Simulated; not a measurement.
Start from InAgTe2 in the chalcopyrite structure (space group I-42d, No. 122; a = 6.569 Å, c = 13.003 Å). Axes: x, y, z lie along a, b, c of the conventional cell.

(Cell as relaxed with PBE.)

Levels (PAW): PBE (420 eV, without spin-orbit coupling); PBEsol (420 eV, no SOC).

Each level relaxes its own structure.

```json
[
 {"base": "volume per atom", "PBE": "35.07 Å³", "PBEsol": "33.00 Å³"},
 {"base": "lattice parameter a", "PBE": "6.569 Å", "PBEsol": "6.431 Å"}
]
```

The change: a pure shear with ε_xy = ε_yx = 0.0218; the atoms relax in the strained cell.

```json
[
 {"quantity": "stress (xx, yy, zz, yz, xz, xy; compression positive)", "PBE": "(0.00, 0.00, -0.01, 0.00, 0.00, -0.83) GPa", "PBEsol": "(-0.01, -0.01, 0.00, 0.00, 0.00, -0.90) GPa"},
 {"quantity": "energy relative to the base (free energy F)", "PBE": "+3.9 meV/atom", "PBEsol": "+4.0 meV/atom"},
 {"quantity": "largest internal atomic displacement", "PBE": "0.039 Å", "PBEsol": "0.041 Å"}
]
```

The two differ in detail. Neither level is exact; PBEsol is the comparison here, not a measurement.

Whether these cells are dynamically stable was not tested.
